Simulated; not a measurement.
A structure of (BaSnO3)4/(LaScO3)4 cubic perovskite (001) superlattice on LaScO3 (LaScO3 held in this type, which need not be the stable form; untilted, as the cell's symmetry holds it, where a distortion can lie lower) off equilibrium:

```yaml
crystal:
  lattice:
    - [4.07074, 0.00000, 0.00000]
    - [0.00000, 4.07074, 0.00000]
    - [0.00000, 0.00000, 33.31223]
  atoms:
    - { symbol: Ba, position: [0.00000, 0.00000, 0.00000] }
    - { symbol: O, position: [0.50000, 0.50000, 0.00000] }
    - { symbol: Sn, position: [0.50000, 0.50000, 0.06390] }
    - { symbol: O, position: [0.50000, 0.00000, 0.06390] }
    - { symbol: O, position: [0.00000, 0.50000, 0.06390] }
    - { symbol: Ba, position: [0.00000, 0.00000, 0.12780] }
    - { symbol: O, position: [0.50000, 0.50000, 0.12780] }
    - { symbol: Sn, position: [0.50000, 0.50000, 0.19170] }
    - { symbol: O, position: [0.50000, 0.00000, 0.19170] }
    - { symbol: O, position: [0.00000, 0.50000, 0.19170] }
    - { symbol: Ba, position: [0.00000, 0.00000, 0.25560] }
    - { symbol: O, position: [0.50000, 0.50000, 0.25560] }
    - { symbol: Sn, position: [0.50000, 0.50000, 0.31950] }
    - { symbol: O, position: [0.50000, 0.00000, 0.31950] }
    - { symbol: O, position: [0.00000, 0.50000, 0.31950] }
    - { symbol: Ba, position: [0.00000, 0.00000, 0.38340] }
    - { symbol: O, position: [0.50000, 0.50000, 0.38340] }
    - { symbol: Sn, position: [0.50000, 0.50000, 0.44730] }
    - { symbol: O, position: [0.50000, 0.00000, 0.44730] }
    - { symbol: O, position: [0.00000, 0.50000, 0.44730] }
    - { symbol: La, position: [0.00000, 0.00000, 0.50980] }
    - { symbol: O, position: [0.50000, 0.50000, 0.50980] }
    - { symbol: Sc, position: [0.50000, 0.50000, 0.57090] }
    - { symbol: O, position: [0.50000, 0.00000, 0.57090] }
    - { symbol: O, position: [0.00000, 0.50000, 0.57090] }
    - { symbol: La, position: [0.00000, 0.00000, 0.63200] }
    - { symbol: O, position: [0.50000, 0.50000, 0.63200] }
    - { symbol: Sc, position: [0.50000, 0.50000, 0.69310] }
    - { symbol: O, position: [0.50000, 0.00000, 0.69310] }
    - { symbol: O, position: [0.00000, 0.50000, 0.69310] }
    - { symbol: La, position: [0.00000, 0.00000, 0.75420] }
    - { symbol: O, position: [0.50000, 0.50000, 0.75420] }
    - { symbol: Sc, position: [0.50000, 0.50000, 0.81530] }
    - { symbol: O, position: [0.50000, 0.00000, 0.81530] }
    - { symbol: O, position: [0.00000, 0.50000, 0.81530] }
    - { symbol: La, position: [0.00000, 0.00000, 0.87640] }
    - { symbol: O, position: [0.50000, 0.50000, 0.87640] }
    - { symbol: Sc, position: [0.50000, 0.50000, 0.93750] }
    - { symbol: O, position: [0.50000, 0.00000, 0.93750] }
    - { symbol: O, position: [0.00000, 0.50000, 0.93750] }
```

Computed with PBE (plane waves to 420 eV, PAW). Scalar-relativistic, without spin–orbit coupling. Its k-point mesh 9×9×1, Fermi–Dirac width 0.05 eV.

Question: What forces act on the atoms (eV/Å, in the order given), and what is the pressure?

Answer: 
```csv
atom,Fx,Fy,Fz
Ba1,0.000,0.000,-0.187
O2,0.000,0.000,1.289
Sn3,0.000,0.000,-0.955
O4,0.000,0.000,0.340
O5,0.000,0.000,0.340
Ba6,0.000,0.000,-0.518
O7,0.000,0.000,0.658
Sn8,0.000,0.000,-0.892
O9,0.000,0.000,0.388
O10,0.000,0.000,0.388
Ba11,0.000,0.000,-0.615
O12,0.000,0.000,0.636
Sn13,0.000,0.000,-1.246
O14,0.000,0.000,0.571
O15,0.000,0.000,0.571
Ba16,0.000,0.000,-1.117
O17,0.000,0.000,0.826
Sn18,0.000,0.000,-1.609
O19,0.000,0.000,1.176
O20,0.000,0.000,1.176
La21,0.000,0.000,0.870
O22,0.000,0.000,-1.251
Sc23,0.000,0.000,1.152
O24,0.000,0.000,-0.561
O25,0.000,0.000,-0.561
La26,0.000,0.000,1.063
O27,0.000,0.000,-0.959
Sc28,0.000,0.000,0.981
O29,0.000,0.000,-0.595
O30,0.000,0.000,-0.595
La31,0.000,0.000,1.101
O32,0.000,0.000,-0.872
Sc33,0.000,0.000,0.949
O34,0.000,0.000,-0.603
O35,0.000,0.000,-0.603
La36,0.000,0.000,1.211
O37,0.000,0.000,-0.669
Sc38,0.000,0.000,1.183
O39,0.000,0.000,-1.230
O40,0.000,0.000,-1.230
```

Pressure: 3.49 GPa.
